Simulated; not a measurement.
A zone-centre phonon calculation of a (110) slab of FeAl (cut from a parent of space group no. 221; 10 atoms in the cell) with the program.

Computed with PBE, PAW files (plane waves).

```xyz
10
Lattice="2.8498 0.0000 0.0000 0.0000 4.0302 0.0000 0.0000 0.0000 20.2307" Properties=species:S:1:pos:R:3 pbc="T T T"
Al     1.4249     0.3875     6.0000
Al     1.4249     2.4026     8.0576
Al     1.4249     0.3875    10.1153
Al     1.4249     2.4026    12.1730
Al     1.4249     0.3875    14.2307
Fe     0.0000     2.4026     6.0000
Fe     0.0000     0.3875     8.0576
Fe     0.0000     2.4026    10.1153
Fe     0.0000     0.3875    12.1730
Fe     0.0000     2.4026    14.2307
```

Reference input (self-consistent single point, DFT, PBE, plane waves, PAW files): basis.ecutwfc = 420 eV; kpoints.mp_grid.grid = 11 8 1; hamiltonian.xc = pbe; hamiltonian.pseudopotentials = {kind: paw} (the program's default PAW files); scf.occupations.method = fermi_dirac; scf.occupations.width = 0.1 eV. This run's input differs from it in these lines:

```diff
@@ -26,6 +26,5 @@
   occupations: { method: fermi_dirac, width: 0.1 eV }
-output:
-  forces: true
-  eigenvalues: true
-  stress: true
+  convergence: { dr2_threshold: 1.0e-04 eV }
+phonons:
+  method: dfpt
```

The program printed (abridged):

```
SCF iter   1: F=—  HF=-25095.700804 eV  |F-HF|=—  |Δ(HF+E_count)|=         —  Δρ=8.69e-2  dr2=8.48e1  ethr=3.10e-3  ⟨swp⟩=9.6  Hψ=8141  notcnv=0
all-band conjugate gradients solve this SCF's bands
preconditioner: auto → LDOS
SCF iter   2: F=—  HF=-25094.291787 eV  |F-HF|=—  |Δ(HF+E_count)|=    1.41e0  Δρ=1.68e-1  dr2=1.73e2  ethr=3.10e-3  ⟨swp⟩=9.0  Hψ=6590  notcnv=0  defer=3
   [... lines left out ...]
SCF iter   9: F=—  HF=-25089.788490 eV  |F-HF|=—  |Δ(HF+E_count)|=   5.82e-5  Δρ=2.43e-4  dr2=1.44e-4  ethr=1.07e-6  ⟨swp⟩=2.0  Hψ=2409  notcnv=0  defer=2
SCF iter  10: F=—  HF=-25089.788500 eV  |F-HF|=—  |Δ(HF+E_count)|=   9.58e-6  Δρ=3.09e-4  dr2=2.12e-4  ethr=1.52e-7  ⟨swp⟩=2.1  Hψ=2691  notcnv=0  defer=2
SCF iter  11: F=—  HF=-25089.788492 eV  |F-HF|=—  |Δ(HF+E_count)|=   7.73e-6  Δρ=1.87e-4  dr2=7.68e-5  ethr=1.05e-7  ⟨swp⟩=19.1  Hψ=17672  notcnv=0
SCF iter  12: F=-25089.788480 eV  HF=-25089.788486 eV  |F-HF|=6.34e-6  |Δ(HF+E_count)|=   5.86e-6  Δρ=4.35e-5  dr2=6.87e-6  ethr=8.09e-8  ⟨swp⟩=14.6  Hψ=17627  notcnv=0
SCF 1 converged in 12 iterations: F = -25089.788480 eV  dr2 = 6.87e-6
DFPT response loops at Γ: preconditioner auto → none (partly filled bands, converged f_vac=0.415); β = 0.50; Broyden in place of MSR1
WARN: q = [0.0000, 0.0000, 0.0000]: the response loops show signs that the electronic state is unstable, or barely stable, against a charge, spin or orbital …
Free energy (F): -25089.788480 eV
Internal energy: -25089.261184 eV  (E = F + TS)
E sigma→0 (E₀):  -25089.524832 eV
Entropy (-TS):   -0.527296 eV (-52.730 meV/atom)
Fermi energy:    4.898034 eV
   [... lines left out ...]
  Γ frequencies (cm⁻¹): 0.00 0.00 0.00 48.70 67.37 76.59 83.00 92.72 109.05 116.76 144.02 144.26 192.23 201.82 238.68 248.15 255.50 282.51 284.60 304.53 317.60 319.77 321.44 337.72 357.22 357.94 360.65 368.65 379.88 394.39
  non-analytic LO–TO correction: not included (Born effective charges unavailable; polar crystals: no LO–TO splitting at Γ)
```

The run converged in 12 iterations. 

Summary of the result:
```
Quantity                                                                                                                                                                                     Result
--------------------------------------------------------  -----------------------------------------------------------------------------------------------------------------------------------------
Free energy E − TS (on the zero of these files)                                                                                                                                      -25089.7885 eV
Fermi level (on the code's own zero)                                                                                                                                                        4.90 eV
Zone-centre frequencies (cm⁻¹; negative means imaginary)  0, 0, 0, 49, 67, 77, 83, 93, 109, 117, 144, 144, 192, 202, 239, 248, 256, 283, 285, 305, 318, 320, 321, 338, 357, 358, 361, 369, 380, 394
```

The starting cell has typed, rounded lattice constants, without a prior relaxation at this level. The slab is cut from that crystal, and its faces are unrelaxed. Its lattice was rescaled in the plane by a random factor within 2.5 % of one. Spin polarisation is off, though PBE favours a magnetic state for FeAl, and the program warns that the electronic state may be unstable. The frequencies are thus those of an imposed non-magnetic state, at positions where forces of up to 0.39 eV/Å remain, and not those of the relaxed slab in its ground state.

Cost on one core of a shared machine: roughly 9 min.

Keys are those of the program.
